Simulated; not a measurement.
## Unnamed-code run on a sheet of TiS2 (3 atoms in the cell): self-consistent single point

Computed with PBE, PAW files (plane waves; the unnamed code).

Input as run:

Unnamed-code input:
```yaml
# TiS2
crystal:
  lattice:
    - [3.423749, 0.000000, 0.000000]
    - [-1.711874, 2.965053, 0.000000]
    - [0.000000, 0.000000, 16.783707]
  atoms:
    - { symbol: Ti, position: [-0.002464, -0.004270, 0.502250] }
    - { symbol: S, position: [0.333801, 0.660608, 0.582272] }
    - { symbol: S, position: [0.668663, 0.343663, 0.415479] }
basis:
  ecutwfc: 420.0
kpoints:
  mp_grid:
    grid: [8, 8, 1]
hamiltonian:
  xc: pbe
  pseudopotentials:
    paw: { folder: ./paw }
    kind: paw
scf:
  occupations:
    method: gaussian
    width: 0.136
output:
  forces: true
  eigenvalues: true
  stress: true
```

Output (repeated stretches shortened):

```
WARN dft: RAYON_NUM_THREADS=1 ignored (pool sized by the plan → 1); use --threads N
Pseudopotentials: kind: paw
Pseudopotential: Ti, paw, valence charge 12
Pseudopotential: S, paw, valence charge 6
Crystal: 3 atoms, lattice volume = 170.381 Å³
Basis set: ecut = 420 eV, 3333 PW (Γ), exchange–correlation on 48×48×240 points (8 copies of the dense FFT grid, shifted against one another)
Bands: 16, of which v1, the nominal top of the filled ones, is band 12 counted from 1 (11 counted from 0)
Symmetry: 1 space group operations
Space group: P1 (ITA 1), of the structure as read, at distance tolerance 5.5e-5 Å
k-points: 34 of 64 (time reversal used)
Initial density: superposition of atomic densities (neutral atoms: chi_scale 0, normalization atom)
Initial wavefunctions: pseudopotential atomic-orbital guess
Eigensolver: davidson
Functional: x = pbe(κ = 0.804, μ = 0.2195149727645171), c = pbe(β = 0.06672455060314922)
SCF iter   1: F=—  HF=-4308.611876 eV  |F-HF|=—  |Δ(HF+E_count)|=         —  Δρ=4.28e-2  dr2=4.10e0  ethr=3.10e-3  ⟨swp⟩=10.0  Hψ=4151  notcnv=0
all-band conjugate gradients solve this SCF's bands
preconditioner: auto → none
SCF iter   2: F=—  HF=-4309.821114 eV  |F-HF|=—  |Δ(HF+E_count)|=    1.21e0  Δρ=9.93e-2  dr2=3.29e1  ethr=3.10e-3  ⟨swp⟩=4.1  Hψ=1790  notcnv=0  recentre
preconditioner: auto → LDOS
SCF iter   3: F=—  HF=-4308.005119 eV  |F-HF|=—  |Δ(HF+E_count)|=    1.82e0  Δρ=2.78e-2  dr2=1.76e0  ethr=3.10e-3  ⟨swp⟩=4.0  Hψ=1611  notcnv=0
SCF iter   4: F=—  HF=-4307.671746 eV  |F-HF|=—  |Δ(HF+E_count)|=   3.33e-1  Δρ=5.24e-3  dr2=1.13e-1  ethr=3.10e-3  ⟨swp⟩=3.1  Hψ=1199  notcnv=0
SCF iter   5: F=—  HF=-4307.662106 eV  |F-HF|=—  |Δ(HF+E_count)|=   9.64e-3  Δρ=2.25e-3  dr2=2.99e-2  ethr=4.69e-4  ⟨swp⟩=2.1  Hψ=777  notcnv=0
SCF iter   6: F=—  HF=-4307.658927 eV  |F-HF|=—  |Δ(HF+E_count)|=   3.18e-3  Δρ=4.99e-4  dr2=3.62e-4  ethr=1.25e-4  ⟨swp⟩=2.4  Hψ=754  notcnv=0
SCF iter   7: F=—  HF=-4307.658966 eV  |F-HF|=—  |Δ(HF+E_count)|=   3.91e-5  Δρ=8.84e-5  dr2=1.96e-5  ethr=1.51e-6  ⟨swp⟩=2.4  Hψ=943  notcnv=0
SCF iter   8: F=—  HF=-4307.658938 eV  |F-HF|=—  |Δ(HF+E_count)|=   2.75e-5  Δρ=3.20e-5  dr2=1.11e-6  ethr=8.16e-8  ⟨swp⟩=2.6  Hψ=848  notcnv=0
SCF iter   9: F=-4307.658939 eV  HF=-4307.658939 eV  |F-HF|=3.81e-8  |Δ(HF+E_count)|=   7.92e-7  Δρ=5.90e-6  dr2=7.34e-8  ethr=4.17e-10  ⟨swp⟩=7.1  Hψ=3453  notcnv=0
SCF 1 converged in 9 iterations: F = -4307.658939 eV  dr2 = 7.34e-8
SCF converged after 9 iterations
Free energy (F): -4307.658939 eV
Harris-Foulkes:  -4307.658939 eV  (|F-HF|=3.81e-8)
Internal energy: -4307.653327 eV  (E = F + TS)
E sigma→0 (E₀):  -4307.656133 eV
Entropy (-TS):   -0.005612 eV (-1.871 meV/atom)
Fermi energy:    -1.195814 eV
--- Per-component energies (eV) ---
  E_band       = -431.486583
  E_kinetic    = 489.836292
  E_local      = -9771.051041  (includes V_loc(G=0)·N_el)
  E_nonlocal   = 127.806369
  E_hartree    = 4611.709515
  E_xc         = -294.129215
  E_vxc        = -311.000189  (∫ρ·V_xc dr)
  E_paw        = -2257.689537  (= ΣΔE_a)
  E_vpaw       = -190.497048  (= ΣTr[D̂ρ^β])
  E_aug_tail   = -0.000075  (compensation charges beyond the density's cutoff)
  E_ewald      = 2785.864365
  E_smearing   = -0.005612  (= −TS)
  E_closure    = 0.000000  (closes the sum)
  Σ components = -4307.658939   (vs F -4307.658939, Δ=0.00e0)
--- Forces (eV/Å), atoms counted from 1 ---
  atom   1  Ti     0.02508522    -0.01613408    -0.77016474
  atom   2  S     -0.08820166     0.15584112     0.60377781
  atom   3  S      0.06311872    -0.13966927     0.16655085
  max |Σ_I F_I| component: 1.64e-4 eV/Å
--- Stress (GPa, compression-positive) ---
        0.088404       0.061606      -0.197825
        0.061606       0.281138       0.388082
       -0.197825       0.388082       0.534250
  P = ⅓ Tr σ = 0.3013 GPa (3.013 kbar)
  The stress holds the Pulay correction. Without it, at fixed plane waves, as pw.x and ABINIT print it: P = 0.2918 GPa
--- Band table (eV; the first three rows and the last of 34) ---
  k-point 0: bands = ["-58.9022", "-35.1405", "-35.0935", "-35.0889", "-14.7951", "-13.4846", "-5.7916", "-4.1322", "-4.0922", "-2.5764", "-1.2629", "-1.2085", "-0.7978", "-0.7764", "-0.0628", "2.3920"]
  k-point 1: bands = ["-58.9005", "-35.1368", "-35.1078", "-35.0976", "-14.6193", "-13.4334", "-5.5889", "-4.5670", "-4.0280", "-2.4830", "-2.2280", "-1.8686", "-0.6220", "-0.1533", "0.2084", "1.9322"]
  k-point 2: bands = ["-58.8964", "-35.1530", "-35.1276", "-35.1078", "-14.1552", "-13.3025", "-5.2212", "-5.0476", "-4.1030", "-3.9181", "-2.4521", "-2.2224", "-0.8286", "0.2609", "0.4947", "1.7356"]
  k-point 33: bands = ["-58.8907", "-35.2176", "-35.1181", "-35.1157", "-13.4233", "-13.0127", "-6.4377", "-5.2768", "-4.0770", "-4.0463", "-3.0585", "-2.6425", "-1.0770", "0.2259", "0.5956", "2.4317"]
```

The run converged in 9 iterations.

The starting cell was generated: these elements placed on a structure prototype, without a prior relaxation; it need not be a known phase or ordering of this composition. Its atoms were displaced at random. Spin polarisation is off, so a magnetic state, if there is one, cannot be reached.
